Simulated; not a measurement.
Consider Au in the fcc (Cu type) structure (space group Fm-3m, No. 225; a = 4.158 Å; relaxed with 0.1 eV smearing). Axes: x, y, z lie along the cube axes.

Computed with PBE, without spin-orbit coupling.

Strains are applied to the cell and any free atomic positions relax; under biaxial strain the out-of-plane vector relaxes too.

One change was made to it. Results:

The energy goes up by 10 meV/atom; the pressure (mean of the normal stresses, compression positive) goes from zero to 2.8 GPa; the shortest interatomic distance decreases by 0.0735 Å to 2.867 Å.

Problem. What was done to the base?
A) biaxial strain −2.50 %, plane normal [111], relaxed out of plane
B) biaxial strain +1.25 %, plane normal [111], relaxed out of plane
C) biaxial strain −1.67 %, plane normal [111], relaxed out of plane
D) biaxial strain +2.50 %, plane normal [111], relaxed out of plane
E) biaxial strain −1.25 %, plane normal [111], relaxed out of plane

Solution. A, biaxial strain −2.50 %, plane normal [111], relaxed out of plane. For comparison, the energy relative to the base in the other runs: biaxial strain +1.25 %, plane normal [111], relaxed out of plane gives +1.6 meV/atom; biaxial strain −1.67 %, plane normal [111], relaxed out of plane gives +4.0 meV/atom; biaxial strain −1.25 %, plane normal [111], relaxed out of plane gives +2.1 meV/atom; biaxial strain +2.50 %, plane normal [111], relaxed out of plane gives +6.4 meV/atom.

Whether these cells are dynamically stable was not tested.
